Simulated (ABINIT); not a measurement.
**Input and output of a self-consistent single point for Co (P6_3/mmc, 2 atoms in the cell) (ABINIT)**

Computed with PBE, norm-conserving pseudopotentials (PseudoDojo nc-sr-05 PBE standard) (plane waves; ABINIT 10.0.3).

Input:

```
# Co, PseudoDojo nc-sr-05 PBE standard
pp_dirpath "./"
pseudos "Co.upf"
acell 4.6307624691 4.6307624691 7.5327431300
rprim
         1.0000000000    0.0000000031    0.0000000000
        -0.5000000026    0.8660254023    0.0000000000
         0.0000000000    0.0000000000    1.0000000000
natom 2
ntypat 1
znucl 27
typat 1 1
xcart
        -0.0000000082    2.6735719581    1.8831857825
         2.3153812305    1.3367859861    5.6495573475
ecut 96 Ry
ixc 11
nsppol 2
spinat
      0 0 3
      0 0 3
occopt 7
tsmear 0.05 eV
nband 27
kptopt 1
ngkpt 12 12 7
nshiftk 1
shiftk 0 0 0
nstep 80
toldfe 1.0e-09
prtwf 0
prtden 0
enunit 1
```

Output (repeated stretches shortened):

```
 Symmetries : space group P6_3/m m c (#194); Bravais hP (primitive hexag.)

 -outvars: echo values of preprocessed input variables --------
            acell      4.6307624691E+00  4.6307624691E+00  7.5327431300E+00 Bohr
             ecut      4.80000000E+01 Hartree
           enunit           1
              ixc          11
         kptrlatt       12    0    0      0   12    0      0    0    7
          kptrlen      5.27292019E+01
            natom           2
            nband          27
            ngfft          30      30      48
             nkpt          76
           nspden           2
           nsppol           2
            nstep          80
             nsym          24
           ntypat           1
           occopt           7
            rprim      1.0000000000E+00  3.1000000000E-09  0.0000000000E+00
                      -5.0000000260E-01  8.6602540230E-01  0.0000000000E+00
                       0.0000000000E+00  0.0000000000E+00  1.0000000000E+00
          spgroup         194
           spinat      0.0000000000E+00  0.0000000000E+00  3.0000000000E+00
                       0.0000000000E+00  0.0000000000E+00  3.0000000000E+00
           toldfe      1.00000000E-09 Hartree
           tsmear      1.83746627E-03 Hartree
            typat      1  1
             xred      3.3333333328E-01  6.6666666662E-01  2.5000000000E-01
                       6.6666666662E-01  3.3333333328E-01  7.5000000000E-01
            znucl       27.00000

== DATASET  1 ==================================================================

 Exchange-correlation functional for the present dataset will be:
  GGA: Perdew-Burke-Ernzerhof functional - ixc=11
 Citation for XC functional:
  J.P.Perdew, K.Burke, M.Ernzerhof, PRL 77, 3865 (1996)

 Real(R)+Recip(G) space primitive vectors, cartesian coordinates (Bohr,Bohr^-1):
 R(1)=  4.6307625  0.0000000  0.0000000  G(1)=  0.2159472  0.1246772  0.0000000
 R(2)= -2.3153812  4.0103579  0.0000000  G(2)= -0.0000000  0.2493543  0.0000000
 R(3)=  0.0000000  0.0000000  7.5327431  G(3)=  0.0000000  0.0000000  0.1327538
 Unit cell volume ucvol=  1.3989069E+02 bohr^3
 Angles (23,13,12)=  9.00000000E+01  9.00000000E+01  1.20000000E+02 degrees

 getcut: wavevector=  0.0000  0.0000  0.0000  ngfft=  30  30  48
         ecut(hartree)=     48.000   => boxcut(ratio)=   2.04316

12 -101130 2 -1 1388                          pspcod,pspxc,lmax,lloc,mmax
     nproj     2     2     2

   1.27473929E+03                                ecore*ucvol(ha*bohr**3)

_setup2: Arith. and geom. avg. npw (full set) are    2222.366    2222.358

--- !BeginCycle
solver: {iscf: 7, nstep: 80, nline: 4, wfoptalg: 0, }
tolerances: {toldfe: 1.00E-09, }
...

     iter   Etot(hartree)     deltaE(h) residm    vres2    magn
 ETOT  1  -305.85947267554    -3.06E+02 5.30E-01 5.71E+01 3.620
 ETOT  2  -306.05427469578    -1.95E-01 4.19E-02 1.04E+02 3.223
 ETOT  3  -306.07212912632    -1.79E-02 7.54E-03 5.92E+00 3.219
 ETOT  4  -306.07317492160    -1.05E-03 4.42E-03 1.68E-02 3.180
 ETOT  5  -306.07318257038    -7.65E-06 3.17E-03 4.18E-03 3.191
 ETOT  6  -306.07318463635    -2.07E-06 4.52E-03 7.51E-04 3.195
 ETOT  7  -306.07318529656    -6.60E-07 1.30E-03 1.07E-04 3.199
 ETOT  8  -306.07318540685    -1.10E-07 1.36E-03 3.31E-06 3.201
 ETOT  9  -306.07318540816    -1.31E-09 5.61E-04 8.63E-08 3.201
 ETOT 10  -306.07318540819    -2.87E-11 2.41E-04 3.27E-09 3.201
 ETOT 11  -306.07318540819     5.68E-14 2.40E-04 1.40E-10 3.201

 At SCF step   11, etot is converged :
  for the second time, diff in etot=  5.684E-14 < toldfe=  1.000E-09

 Cartesian components of stress tensor (hartree/bohr^3)
  sigma(1 1)= -4.27667644E-04  sigma(3 2)=  0.00000000E+00
  sigma(2 2)= -4.27667654E-04  sigma(3 1)=  0.00000000E+00
  sigma(3 3)= -3.16999140E-04  sigma(2 1)= -6.32740296E-12

 Integrated electronic and magnetization densities in atomic spheres:
 Radius=ratsph(iatom), smearing ratsm=  0.0000. Diff(up-dn)=approximate z local magnetic moment.
 Atom    Radius    up_density   dn_density  Total(up+dn)  Diff(up-dn)
    1   2.00000     8.488003     6.805788     15.293791     1.682215
    2   2.00000     8.488003     6.805788     15.293791     1.682215
  Sum:             16.976007    13.611576     30.587583     3.364431
 Total magnetization (from the atomic spheres):             3.364431
 Total magnetization (exact up - dn):                       3.200977

 ----iterations are completed or convergence reached----

 reduced coordinates (array xred) for    2 atoms
       0.333333333285      0.666666666615      0.250000000000
       0.666666666618      0.333333333282      0.750000000000
 cartesian forces (eV/Angstrom) at end:
    1     -0.00000000000000    -0.00000000000000    -0.00000000000000
    2      0.00000000000000     0.00000000000000    -0.00000000000000
 frms,max,avg= 2.9438555E-23 3.6741538E-23   0.000E+00  0.000E+00  0.000E+00 e/A
 length scales=  4.630762469100  4.630762469100  7.532743130000 bohr
              =  2.450493957042  2.450493957042  3.986155982559 angstroms
 Fermi (or HOMO) energy (eV) =  12.97579   Average Vxc (eV)= -14.47705
 Eigenvalues (   eV  ) for nkpt=  76  k points, SPIN UP:
 kpt#   1, nband= 27, wtk=  0.00099, kpt=  0.0000  0.0000  0.0000 (reduced coord)
 -83.02962  -82.96151  -46.51907  -46.18893  -46.18893  -46.13657  -46.13489  -46.13489
   3.71627    7.53303   10.19748   10.25556   10.25556   10.58793   10.58793   10.99391
  10.99391   12.16052   12.16052   12.73685   19.61119   35.24712   38.35783   38.35783
  38.43770   38.56058   39.52897
 prteigrs : prtvol=0 or 1, do not print more k-points.

 Eigenvalues (   eV  ) for nkpt=  76  k points, SPIN DOWN:
 kpt#   1, nband= 27, wtk=  0.00099, kpt=  0.0000  0.0000  0.0000 (reduced coord)
 -81.28136  -81.20981  -44.68282  -44.33180  -44.33180  -44.27469  -44.27469  -44.27336
   3.65136    8.49103   11.89462   11.96076   11.96076   12.34957   12.34957   12.61427
  12.83069   12.83069   14.11799   14.11799   20.62173   34.94587   38.24589   38.30092
  38.63608   38.63608   39.81023
 prteigrs : prtvol=0 or 1, do not print more k-points.

--- !EnergyTerms
comment             : Components of total free energy in Hartree
kinetic             :  1.35575171098841E+02
hartree             :  7.33936314658028E+01
xc                  : -5.61123256063095E+01
Ewald energy        : -2.02581119760449E+02
psp_core            :  9.11239573823247E+00
local_psp           : -2.27833141718681E+02
non_local_psp       : -3.76277066862712E+01
internal            : -3.06073095468835E+02
'-kT*entropy'       : -8.99393532706265E-05
total_energy        : -3.06073185408188E+02
total_energy_eV     : -8.32867493739516E+03
band_energy         : -2.51943268327207E+01
...

-Cartesian components of stress tensor (GPa)         [Pressure=  1.1497E+01 GPa]
- sigma(1 1)= -1.25824144E+01  sigma(3 2)=  0.00000000E+00
- sigma(2 2)= -1.25824147E+01  sigma(3 1)=  0.00000000E+00
- sigma(3 3)= -9.32643512E+00  sigma(2 1)= -1.86158591E-07

 Calculation completed.
```

The run converged in 11 iterations.

The starting cell comes from a database of computed structures (which also holds hypothetical and non-ambient phases and stackings), without a prior relaxation at this level. Its lattice was rescaled by a random factor within 2.5 % of one. The magnetic order is the one reached from the typed start; others were not searched systematically. With a pressure of about 11 GPa the cell is away from its equilibrium volume at this level.

Cost on one core of a shared machine: roughly 10 min.
